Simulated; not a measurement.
```
CELL_PARAMETERS angstrom
      3.61773     0.00000     0.00000
     -1.80887     3.13305     0.00000
      0.00000     0.00000    27.10000
ATOMIC_POSITIONS crystal
  S  0.66667 0.33333 0.33382
  Hf 0.00000 0.00000 0.38750
  S  0.33333 0.66667 0.44111
  Se 0.00000 0.00000 0.55341
  Ti 0.33333 0.66667 0.60871
  Se 0.66667 0.33333 0.66438
```

Level of theory: PBE+D3(BJ) (plane waves to 420 eV, PAW). Spin–orbit coupling is left out; the runs are not spin-polarised. The 1×1 cell leaves out the charge-density wave of TiSe2. Its k-point mesh 15×15×1, Fermi–Dirac width 0.05 eV. A dipole correction is on.

Q: Name the layers and their stacking, and give its binding and band alignment.

A: TiSe2 (1×1) on HfS2 (1×1), started at parallel, shifted by (1/3,2/3) (HfS2 octahedral (1T); TiSe2 octahedral (1T); facing atoms over hollows or bridges; layers strained to one cell).
The step of the vacuum level across the stack (top less bottom) is -0.02 eV and the in-plane strain of TiSe2 against the same sheet relaxed alone is +3.9 %. The interaction energy of the frozen layers is -23.0 meV/Å² and the interaction energy without the D3 term at this geometry is +4.1 meV/Å². The work functions of the lower and upper faces is 5.47 and 5.45 eV. The electron and hole barriers of HfS2, by shifting the isolated sheet's edges rigidly with the potential inside it is 0.35 and 0.87 eV. The work function of the isolated TiSe2 layer, frozen as in the stack, is 5.40 eV on the face that would meet HfS2. The electron barrier by the Schottky–Mott rule, from the layers frozen as in the stack is 0.28 eV.
